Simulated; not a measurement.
Formation energies of neutral defects against the elements (graphite for carbon, diatomic gases, S8), in monoclinic HfO2 (eV), each at one geometry relaxed with PBE and evaluated with PBE, r2SCAN. Cell and caveats: 96-site cell; 2×2×2 shifted k-points; charged states image-corrected; no spin–orbit coupling; not converged in cell size; flagged in the runs: for some of the defects a doubtful potential alignment, a host whose relaxation on this sampling wasn't shown to rest, a strain field that reaches the edge of the cell.

| defect | PBE | r2SCAN |
|---|---|---|
| Lu on the Hf site | 2.49 | 2.66 |
| Si on the Hf site | 4.35 | 4.93 |
| Ba on the Hf site | 8.38 | 8.59 |
| N on the O site [the O(2,4-fold) site] | 5.49 | 5.56 |
| H on the O site [the O(2,4-fold) site] | 6.06 | 6.55 |
| Nb on the Hf site | 3.37 | 3.50 |
| Y on the Hf site | 2.43 | 2.68 |
| F on the O site [the O(1,3-fold) site] | 1.49 | 1.60 |
| S on the O site [the O(1,3-fold) site] | 4.99 | 5.01 |

PBE less r2SCAN: over the 9 rows with both numbers (drawn at random from the settled rows of this host; unsettled states are left out), mean -0.22 eV, median -0.17 eV, mean size 0.22 eV, from -0.58 to -0.01 eV.
